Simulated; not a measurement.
```
CELL_PARAMETERS angstrom
      3.53943     0.00000     0.00000
     -1.76971     3.06524     0.00000
      0.00000     0.00000    35.24750
ATOMIC_POSITIONS crystal
  Pb 0.00000 0.00000 0.00000
  Pb 0.33333 0.66667 0.08275
  Pb 0.00000 0.00000 0.16671
  Pb 0.33333 0.66667 0.25000
  Pb 0.00000 0.00000 0.33329
  Pb 0.33333 0.66667 0.41725
  Pb 0.00000 0.00000 0.50000
  Pb 0.66667 0.33333 0.58275
  Pb 0.00000 0.00000 0.66671
  Pb 0.66667 0.33333 0.75000
  Pb 0.00000 0.00000 0.83329
  Pb 0.66667 0.33333 0.91725
```

Calculation: PBE (plane waves to 420 eV, PAW). No spin–orbit coupling, though it changes the bands of an element this heavy. Its k-point mesh 27×27×4, Fermi–Dirac width 0.1 eV.

This stack holds a planar fault. Which, and at what energy?

2 × I1 fault in 2H of Pb (in a parent form that need not be the stable one), layers chhhhhchhhhh; about -10 mJ/m² each.
